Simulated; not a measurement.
Consider the following.

End structure of Cl on the 1x1 (100) surface of rock-salt HfC (cut with top plane C + Hf), one in a 1x1 cell, started at the site 'top Hf':

```xyz
9
Lattice="3.2889 0.0000 0.0000 0.0000 3.2889 0.0000 0.0000 0.0000 26.0000" Properties=species:S:1:pos:R:3 pbc="T T T"
C      0.0000     0.0000     9.5041
Hf     1.6445     1.6445     9.6000
C      1.6445     1.6445    11.8315
Hf     0.0000     0.0000    11.8581
C      0.0000     0.0000    14.1333
Hf     1.6445     1.6445    14.1944
C      1.6445     1.6445    16.4207
Hf     0.0000     0.0000    16.6536
Cl     3.2889     0.0000    19.0119
```

Slab: 9 atoms, 7.0 Å thick at the start under the adsorbate (thin: gaps and levels are the slab's own); k 8x8x1, smearing 0.1 eV, dipole-corrected; 4 atoms held, the rest relaxed; symmetry of the start imposed; no spin, no spin-orbit, no U, no dispersion correction. At the end it is bonded to Hf. In PBE this state lies 0.08 eV over the lowest of the starts that converged ('hollow C-C-Hf-Hf').

A negative adsorption energy means that the adsorbate is more stable on the surface than in its reference.

Estimate the change of the work function that PBE returns for this input.

3.43 eV

Estimate the adsorption energy against ½ Cl2(g) that PBE returns for this input.

-0.86 eV

Give the work function of the top face at the level PBE.

7.41 eV

Predict the change of the step from the bottom to the top vacuum level, against the clean slab from PBE.

3.33 eV
